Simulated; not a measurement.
# Predicting one run from its neighbours: the energy of slabs against their depth, a (110) slab of CdSe (cut from a parent of space group no. 216; 12 atoms in the cell)

```
CELL_PARAMETERS angstrom
      6.08025     0.00000     0.00000
      0.00000     4.29939     0.00000
      0.00000     0.00000    24.74852
ATOMIC_POSITIONS crystal
  Cd 0.00000 0.25000 0.36971
  Cd 0.50000 0.75000 0.28285
  Cd 0.00000 0.25000 0.54343
  Cd 0.50000 0.75000 0.45657
  Cd 0.00000 0.25000 0.71715
  Cd 0.50000 0.75000 0.63029
  Se 0.25000 0.25000 0.28285
  Se 0.75000 0.75000 0.36971
  Se 0.25000 0.25000 0.45657
  Se 0.75000 0.75000 0.54343
  Se 0.25000 0.25000 0.63029
  Se 0.75000 0.75000 0.71715
```
(The smallest cell of the table.)

Computed with LDA (PW92), default PAW files made with PBE (plane waves).

Base settings: basis.ecutwfc = 30.9 Ry; kpoints.mp_grid.grid = 2 3 1; hamiltonian.xc = lda; hamiltonian.pseudopotentials = {kind: paw} (the program's default PAW files); scf.occupations.method = fermi_dirac; scf.occupations.width = 0.0007 Ry.

The starting cell has typed, rounded lattice constants, without a prior relaxation at this level. The slab is cut from that crystal, and its faces are unrelaxed. Its lattice was rescaled by up to half a per cent. Spin polarisation is off, though cut faces can carry moments; a gap of a slab can lie between surface states. Forces in the cell shown exceed 1 eV/Å.

Deep slabs follow E = 2Aγ + N·e, so a straight line through E against N gives the surface energy without a separate bulk run; a round N·e is taken off to keep the numbers short. The area A is 26.141 Å².

```
atoms N  E − N·(-6751.009 eV) (eV)
-------  -------------------------
12                          1.3491
16                          1.0178
20                          0.6821
24                               ?
28                          0.0089
```

**Question.** Fit the line to the 4 rows given and predict the withheld one.

**Answer.** Means: x̄ = 19.000, ȳ = 0.76448. Σ(x − x̄)(y − ȳ) = -11.73 and Σ(x − x̄)² = 140.0, so b = -0.08382 and a = ȳ − b·x̄ = 2.3571; γ = a/2A = 0.722 J/m² (unrelaxed) and e = -6751.0928 eV per atom. The largest residual of the fitted rows is 0.0022. At x = 24 the line gives 0.3454 eV. The run gave 0.3456 eV, a miss of 0.0002 eV. The table is a window of a longer ladder. The rows were chosen because the form fits them, the withheld one included, so this shows the method and is no test of the form.

Left out of this page: 1 run of the series outside the window shown, repeating another row's setting, or not comparable.

Keys are those of the program.
